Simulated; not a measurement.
Base system: MgTe in the wurtzite structure (space group P6_3mc, No. 186; a = 4.561 Å, c = 7.413 Å). Axes: x lies along a and z along c of the hexagonal cell.

One thing is altered: compressive biaxial strain of 1.75 % in the plane normal to [001], as in epitaxy on a mismatched substrate; the out-of-plane cell vector and the atoms relax.

Levels (PAW, earlier PAW set): PBEsol (420 eV, without spin-orbit coupling); PBEsol+SOC (420 eV, spin-orbit coupling included).

The geometry is relaxed with PBEsol.

| Property | Value |
|---|---|
| PBEsol valence-band top at Γ | 0.00, 0.00, -0.20 eV |
| PBEsol electron mass | 0.15 mₑ out of plane, 0.18 mₑ in plane (at Γ) |
| PBEsol width of the top valence band | 1.54 eV |
| PBEsol lowest conduction level above the VBM at special points | Γ 2.38 eV; L 3.04 eV; M 3.13 eV; K 3.25 eV |

Problem. Predict the valence-band top at Γ, electron mass, width of the top valence band and lowest conduction level above the VBM at special points from PBEsol+SOC.

Solution. The valence-band top at Γ (three highest Kramers pairs, from the VBM) goes from 0.00, 0.00, -0.20 eV to 0.00, -0.13, -0.48 eV; the electron mass is still 0.15 mₑ out of plane, 0.18 mₑ in plane (at Γ); the width of the top valence band grows by 0.09 eV to 1.63 eV; the lowest conduction level above the VBM at special points becomes Γ 2.11 eV; L 2.76 eV; M 2.85 eV; K 2.97 eV (PBEsol: Γ 2.38 eV; L 3.04 eV; M 3.13 eV; K 3.25 eV).

Single points use the geometry relaxed with PBEsol. Differences between runs with and without spin-orbit coupling are approximate. Spin-orbit coupling, missing from the scalar runs, can matter with Te. The levels and masses belong to the bands next to the band gap. Masses are band curvatures over ±0.01 Å⁻¹ around the edge. No phonon test of stability was made.
